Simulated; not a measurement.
BeSe under load (space group I-4m2), PBEsol with spin-orbit coupling, rigid bands. Condition of this run: uniaxial stress zz = -1 GPa (compression positive) (the target of the relaxation). Band gap 2.28 eV, N_c = 1.32e19 cm⁻³ and N_v = 1.18e19 cm⁻³ at 300 K, conductivity masses along x (a = (0.00, 2.56, 2.59) Å; b = (2.56, 0.00, 2.59) Å; c = (2.56, 2.56, 0.00) Å) of 0.409 mₑ (electrons) and 0.570 mₑ (holes). Take k_BT = 0.02585 eV.

Task: What built-in voltage has an abrupt junction with N_A = 1e17 and N_D = 1e17 cm⁻³, all dopants ionised?

Result: V_bi = E_g/e − (k_BT/e) ln(N_c N_v/(N_A N_D)) = 2.28 − 0.02585 × 9.65 = 2.03 V, for the computed gap.

Task: Find the intrinsic carrier density and the intrinsic Fermi level.

Result: n_i = √(N_c N_v) exp(−E_g/2k_BT) = 1.25e19 × exp(−44.10) = 8.8e-1 cm⁻³. The level lies (k_BT/2) ln(N_v/N_c) = -1 meV from mid-gap (positive towards the conduction band). Each 0.1 eV added to the gap lowers n_i by a factor of 6.9.

Task: What thermal injection velocity √(2k_BT/πm) limits a ballistic channel along the direction named?

Result: 8.41e6 cm/s for electrons and 7.13e6 cm/s for holes, a ratio of √(m_h/m_e) = 1.18, for dilute carriers.

Rigid bands with the computed gap; masses take one relaxation time for all states.
